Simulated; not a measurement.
TiAl: pressure series

Start from TiAl in the CsCl type structure (space group Pm-3m, No. 221; a = 3.1562 Å; a cell from a computed database, its experimental status unchecked).

Cell and atoms are relaxed at each pressure.

Method: PBEsol (plane waves to 420 eV, PAW, no spin-orbit coupling).

```json
[
 {"P (GPa)": "-2.00", "V (Å³/atom)": "16.000"},
 {"P (GPa)": "-1.00", "V (Å³/atom)": "15.858"},
 {"P (GPa)": "0.30", "V (Å³/atom)": "15.683"},
 {"P (GPa)": "0.70", "V (Å³/atom)": "15.631"},
 {"P (GPa)": "1.49", "V (Å³/atom)": "15.529"},
 {"P (GPa)": "2.98", "V (Å³/atom)": "15.348"},
 {"P (GPa)": "5.00", "V (Å³/atom)": "15.119"},
 {"P (GPa)": "7.49", "V (Å³/atom)": "14.856"},
 {"P (GPa)": "9.99", "V (Å³/atom)": "14.613"}
]
```

A third-order Birch–Murnaghan fit to these points gives V₀ = 15.72 Å³/atom, B₀ = 118 GPa and B₀′ = 3.9. At pressure 10 GPa the volume is 92.9 % of V₀.

Load acts through the strain it causes; cell and atoms are relaxed under it. Whether these cells are dynamically stable was not tested. Competing high-pressure phases were not computed. The final runs are not spin-polarised. An odd electron count without spin: TiAl. TiAl has a high density of states at the Fermi level and may be magnetic at this level.

The program is a code for electronic structure.
